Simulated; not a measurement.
The reference is Te (space group P3_121, No. 152; a = 4.624 Å, c = 5.903 Å; made of chains).

The values are results of an electronic-structure code, r2SCAN, PAW, cutoff 500 eV, scalar-relativistic without spin-orbit coupling, not measurements.

Before the change:

The electron mass comes out as 0.089 mₑ along c, 0.11 mₑ across (at H) and the band gap comes out as 0.55 eV.

Modification: cell and atoms relaxed at a pressure of 0.3 GPa.

### Question
How does this affect the electron mass?

### Answer
The electron mass changes from 0.089 mₑ along c, 0.11 mₑ across (at H) to 0.083 mₑ along c, 0.095 mₑ across (at H).

### Question
Estimate the effect on the band gap.

### Answer
The band gap decreases by 0.073 eV (0.55 eV → 0.47 eV).

Spin-orbit coupling, missing from the scalar runs, can matter with Te. Load acts through the strain it causes; cell and atoms are relaxed under it. Effective masses come from finite differences of ±0.01 Å⁻¹. No phonon test of stability was made. No dispersion term is included, though the crystal is made of layers, chains or molecules, so its spacings can come out too wide.
